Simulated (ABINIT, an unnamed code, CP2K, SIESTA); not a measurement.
# One structure in several programs: ZrN (Fm-3m, 2 atoms in the cell)

Self-consistent single point.

```
ZrN
1.0
    0.00000     2.33992     2.33992
    2.33992     0.00000     2.33992
    2.33992     2.33992     0.00000
Zr N
1 1
Direct
  0.50000   0.50000   0.50000
  0.00000   0.00000   0.00000
```

Shared settings, as the unnamed code writes them: kpoints.mp_grid.grid = 8 8 8; scf.occupations.method = fermi_dirac; scf.occupations.width = 0.05 eV. Potentials and cutoffs stand in the table.

```
code                                                                                                                            model  pressure (GPa)       cutoff
------  -----------------------------------------------------------------------------------------------------------------------------  --------------  -----------
SIESTA  GGA PBEsol, numerical atomic orbitals DZP, PseudoDojo PBEsol standard norm-conserving potentials (rewritten from UPF to PSML)          -15.49  grid 350 Ry
unnamed                                                                                               PBEsol, PAW files made with PBE          -18.83      default
CP2K                                                       PBEsol, GPW, DZVP-MOLOPT-SR-GTH basis, GTH-PBE potentials (GTH_POTENTIALS)          -18.04  grid 500 Ry
ABINIT                                                 PBEsol, norm-conserving pseudopotentials (PseudoDojo nc-sr-04 PBEsol standard)          -18.22        42 Ha
```

SIESTA and CP2K use small atom-centred bases, whose incompleteness enters pressures, forces and empty levels differently from a plane-wave cutoff. The unnamed code's pressure is given at a fixed set of plane waves, as the other plane-wave codes print theirs; with its correction for the finite basis it is -18.46 GPa (the shift shows how far the cutoff is from converged). In the pressure, SIESTA lies more than 1 GPa from the median of the plane-wave programs.

The starting cell comes from a database of computed structures (which also holds hypothetical and non-ambient phases and stackings), without a prior relaxation at this level. Its lattice was rescaled by a random factor within 2.5 % of one.

Left out of this page: GPAW, Elk and FLEUR (not drawn, or without a comparable value).

Keys are those of the unnamed code.
